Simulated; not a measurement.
SnO₂ (P4_2/mnm), PBEsol with spin-orbit coupling, rigid bands run with an electronic-structure code. Band gap 0.93 eV, N_c = 2.03e18 cm⁻³ and N_v = 4.75e19 cm⁻³ at 300 K, conductivity masses along z (a = (4.77, 0.00, 0.00) Å; b = (0.00, 4.77, 0.00) Å; c = (0.00, 0.00, 3.21) Å) of 0.177 mₑ (electrons) and 1.97 mₑ (holes). Take k_BT = 0.02585 eV.

Problem. What thermal injection velocity √(2k_BT/πm) limits a ballistic channel along the direction named?

Solution. 1.28e7 cm/s for electrons and 3.83e6 cm/s for holes, a ratio of √(m_h/m_e) = 3.34, for dilute carriers.

Problem. Find the intrinsic carrier density and the intrinsic Fermi level.

Solution. n_i = √(N_c N_v) exp(−E_g/2k_BT) = 9.82e18 × exp(−17.99) = 1.5e11 cm⁻³. The level lies (k_BT/2) ln(N_v/N_c) = 41 meV from mid-gap (positive towards the conduction band). Each 0.1 eV added to the gap lowers n_i by a factor of 6.9.

Problem. A film of it is 3 nm thick, with its normal along the direction named. Estimate the confinement energies in an infinite well.

Solution. ħ²π²/(2m t²) = 0.376 eV·nm²/(m/mₑ × t²) gives 236 meV for electrons and 21.2 meV for holes, so the gap would widen to about 1.19 eV. Finite barriers and nonparabolic bands lower this, and with several valleys or bands the heaviest mass along the normal sets the lowest level, not this average.

Rigid bands with the computed gap, which PBEsol puts far below the measured one for SnO₂, so the real intrinsic density is lower by many orders of magnitude; masses take one relaxation time for all states.
